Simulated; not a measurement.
Computed with PBE with D3(BJ) dispersion (plane waves to 420 eV, PAW).

Host crystal: anatase TiO2, with a band gap (PBE, scalar-relativistic without spin-orbit coupling).

Plane-averaged electrostatic potential energy along the normal, in eV from the highest filled level, for CH4 on the 1x1 (101) surface of anatase TiO2 (cut with top plane O), one in a 2x1 cell, started at the site 'top O #2':

(z (Å), V (eV)): (5.34, 7.46); (5.64, 7.46); (5.94, 7.46); (6.23, 7.46); (6.53, 7.46); (6.83, 7.46); (7.12, 7.46); (7.42, 7.45); (7.72, 7.44); (8.02, 7.41); (8.31, 7.32); (8.61, 7.05); (8.91, 6.20); (9.20, 3.79); (9.50, 1.18); (9.80, -2.38); (10.09, -5.60); (10.39, -8.70); (10.69, -10.27); (10.98, -8.54); (11.28, -4.74); (11.58, -1.26); (11.88, 0.90); (12.17, 2.69); (12.47, 3.85); (12.77, 2.90); (13.06, 0.80); (13.36, -1.61); (13.66, -4.85); (13.95, -9.14); (14.25, -11.06); (14.55, -8.65); (14.84, -4.39); (15.14, -1.22); (15.44, 1.01); (15.73, 2.98); (16.03, 3.60); (16.33, 2.35); (16.62, 0.59); (16.92, -1.77); (17.22, -5.42); (17.52, -9.02); (17.81, -10.32); (18.11, -8.11); (18.41, -4.96); (18.70, -1.58); (19.00, 1.70); (19.30, 4.25); (19.59, 6.41); (19.89, 6.88); (20.19, 6.62); (20.48, 5.27); (20.78, 4.06); (21.08, 4.52); (21.38, 5.69); (21.67, 6.68); (21.97, 6.67); (22.27, 6.71); (22.56, 7.07); (22.86, 7.18); (23.16, 7.22); (23.45, 7.23); (23.75, 7.24); (24.05, 7.24); (24.34, 7.24); (24.64, 7.24); (24.94, 7.24); (25.23, 7.24); (25.53, 7.24); (25.83, 7.24); (26.12, 7.24); (26.42, 7.24)

Set-up: 41 atoms, 9.4 Å thick at the start under the adsorbate (thin: gaps and levels are the slab's own); mesh 3x4x1; 0.01 eV smearing; dipole correction on; 14 atoms held, the rest relaxed; no symmetry held; no spin, no spin-orbit, no U. At the end no host atom lies within bonding distance. In D3-corrected PBE it is, or lies within 0.03 eV of, the lowest of the starts that converged.

The vacuum level lies 7.24 eV above the highest filled level over the top face and 7.46 eV above it under the bottom face.
